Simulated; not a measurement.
Abridged output:

```
Relaxation: its limit of steps is 45 (relax.max_steps)
Pseudopotential: Li, paw, valence charge 3
Pseudopotential: La, paw, valence charge 11
Crystal: 16 atoms, lattice volume = 544.093 Å³
Basis set: ecut = 420 eV, 10639 PW (Γ), exchange–correlation on 100×100×180 points (8 copies of the dense FFT grid, shifted against one another)
Bands: 101, of which v1, the nominal top of the filled ones, is band 84 counted from 1 (83 counted from 0)
Symmetry: 4 space group operations
k-points: 68 of 216
Functional: x = pbesol(κ = 0.804, μ = 0.12345679012345678), c = pbesol(β = 0.046)
SCF iter   1: F=—  HF=-92621.782993 eV  |F-HF|=—  |Δ(HF+E_count)|=         —  Δρ=4.69e-3  dr2=5.84e-1  ethr=1.77e-3  ⟨swp⟩=6.9  Hψ=32934  notcnv=0
SCF iter   2: F=—  HF=-92621.757126 eV  |F-HF|=—  |Δ(HF+E_count)|=   2.59e-2  Δρ=2.79e-3  dr2=1.11e-1  ethr=3.47e-4  ⟨swp⟩=3.2  Hψ=9257  notcnv=0
SCF 1 converged in 10 iterations: F = -92621.742971 eV  dr2 = 7.00e-10
relax step   1: F+E_penalty+E_count = -92621.74297098 eV  Δ(F+E_penalty+E_count) = +0.000e0 eV  max|allowed force component| = 7.192e-2 eV/Å  Δτ_max = 0.0000 Å  (10 SCF iters, accepted)
Crystal: 16 atoms, lattice volume = 544.093 Å³
SCF iter   1: F=—  HF=-92621.769543 eV  |F-HF|=—  |Δ(HF+E_count)|=         —  Δρ=1.83e-3  dr2=2.70e-1  ethr=1.58e-4  ⟨swp⟩=2.9  Hψ=18474  notcnv=0  defer=4
SCF iter   2: F=—  HF=-92621.755977 eV  |F-HF|=—  |Δ(HF+E_count)|=   1.36e-2  Δρ=8.33e-4  dr2=2.89e-2  ethr=1.58e-4  ⟨swp⟩=3.1  Hψ=7807  notcnv=0  defer=1
SCF 2 converged in 9 iterations: F = -92621.752815 eV  dr2 = 1.24e-9
relax step   2: F+E_penalty+E_count = -92621.75281486 eV  Δ(F+E_penalty+E_count) = -9.844e-3 eV  max|allowed force component| = 1.366e-2 eV/Å  Δτ_max = 0.0361 Å  (9 SCF iters, accepted)
SCF converged after 9 iterations
Free energy (F): -92621.752815 eV
Internal energy: -92621.564435 eV  (E = F + TS)
E sigma→0 (E₀):  -92621.658625 eV
Entropy (-TS):   -0.188380 eV (-11.774 meV/atom)
Fermi energy:    11.272894 eV
[...]
  atom  15  La     0.00429653    -0.00248060    -0.01276385
  atom  16  La    -0.00474628     0.00105651    -0.00069916
--- Stress (GPa, compression-positive) ---
       -0.656057      -0.005841      -0.004402
       -0.005841      -0.662802       0.002541
       -0.004402       0.002541      -0.526928
  P = ⅓ Tr σ = -0.6153 GPa (-6.153 kbar)
--- Relaxed structure (2 steps of the walk, 2 accepted, 0 SCFs on fresh bases) ---
  atoms:
    - { symbol: Li, position: [-3.3887673048769584e-20, -8.548638844050029e-21, 0.0] }
    - { symbol: La, position: [0.0, 0.5, 0.0] }
    - { symbol: La, position: [0.5, -8.548638798458305e-21, 0.0] }
    - { symbol: La, position: [0.5, 0.49999999999999994, 0.0] }
    - { symbol: La, position: [0.24943873362334038, 0.24928641031657187, 0.49872514393991224] }
    - { symbol: La, position: [0.2509088328092991, 0.7509088328092991, 0.5] }
    - { symbol: La, position: [0.7490911671907008, 0.24909116719070082, 0.5] }
    - { symbol: La, position: [0.7505612663766594, 0.750713589683428, 0.5012748560600877] }
    - { symbol: La, position: [0.28954913789673165, 0.4552774347418811, 0.24818825914241155] }
    - { symbol: La, position: [0.2888188456051356, 0.9586061684829175, 0.24742501408805315] }
    - { symbol: La, position: [0.7920662711033439, 0.45892312607190444, 0.2509893971752483] }
    - { symbol: La, position: [0.7929108244005304, 0.95863912124568, 0.24818825914241155] }
    - { symbol: La, position: [0.7104508621032684, 0.5447225652581188, 0.7518117408575884] }
    - { symbol: La, position: [0.7111811543948643, 0.041393831517082535, 0.7525749859119468] }
    - { symbol: La, position: [0.20793372889665612, 0.5410768739280956, 0.7490106028247516] }
    - { symbol: La, position: [0.20708917559946957, 0.041360878754320096, 0.7518117408575884] }
```

Question: What was computed, and what are the main results?

Answer: LiLa15, 16 atoms in the cell, with PBEsol (PAW; 420 eV plane waves; no spin-orbit coupling). The last SCF converged to F = -92621.752815 eV, or -5788.8596 eV per atom, at a pressure of -0.62 GPa. The total energy compares only with runs of the same code, potentials and settings.

The cell is small, so the values are those of an ordered compound at a high defect concentration; dilute-limit values will differ. The defect started on the symmetric site and kept its symmetry, so it may sit on a saddle. The cell was made from La (space group P6_3/mmc, No. 194) by this change: Li on a La site. The defect cell is not spin-polarised.

Keys are those of the program.
